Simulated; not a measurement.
Start from PbS in the rock salt structure (space group Fm-3m, No. 225; a = 6.009 Å). Axes: x, y, z lie along the cube axes.

Method: PBE (PAW; 420 eV plane waves; no spin-orbit coupling).

For the base:

| Quantity | Value |
|---|---|
| Band gap | 0.49 eV |
| Shortest interatomic distance | 3.004 Å |

Perturbation: a free-standing slab of 5 layers (10 atoms, 2 a layer) is cut normal to the z axis, with 15 Å of vacuum and the in-plane cell held at bulk.

What does the calculation give for the band gap after the change?

The band gap rises by 0.383 eV to 0.88 eV.

What happens to the excess energy per area of both faces?

The excess energy per area of both faces (slab less bulk energy over the cell's area: twice a surface energy) amounts to 0.39 J/m².

What does the calculation give for the gap character after the change?

The gap character comes out as direct at X.

Estimate the effect on the shortest interatomic distance.

The shortest interatomic distance decreases by 0.188 Å (3.004 Å → 2.816 Å).

Estimate the effect on the change of the spacing d12 from its bulk value of 3.004 Å.

The change of the spacing d12 from its bulk value of 3.004 Å amounts to -6.0 %.

Slab and bulk use different k-meshes, which limits the precision of the excess energy. Spin-orbit coupling, missing from the scalar runs, can matter with Pb. Whether these cells are dynamically stable was not tested. k-point labels follow each cell's own Brillouin zone.
